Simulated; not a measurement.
# F on a C site (surface) in a cell of 75 Å² of the (000-1) surface of 4H silicon carbide (H on every top atom; a constructed slab, bottom: 1 H on 1 bottom sites)

Computed with PBE (plane waves to 420 eV, PAW).

Set-up: 90 atoms, 10.8 Å thick at the start with caps and adatoms (thin: gaps and levels are the slab's own); mesh 3x3x1; 0.01 eV smearing; dipole correction on; 9 atoms held, the rest relaxed; symmetry of the start imposed; spin-polarised, ending with about 0.6 μB a cell, a value that depends on the mesh; orders that need a larger cell were not tried, no spin-orbit, no U. The slab shows no gap on its mesh.

```yaml
formation energy against graphite, ½ F2(g): 2.55 eV
work_function_of_the_top_face: 3.44 eV
change_of_the_step_from_the_bottom_to_the_top_vacuum_level_against_the_clean_slab: 1.69 eV
energy_released_by_relaxation: 3.79 eV
largest_move_of_a_host_atom: 1.08 Å
caution: the host itself rearranges in this cell, so the energy holds part of a reconstruction
cost: roughly 60 core-minutes
```
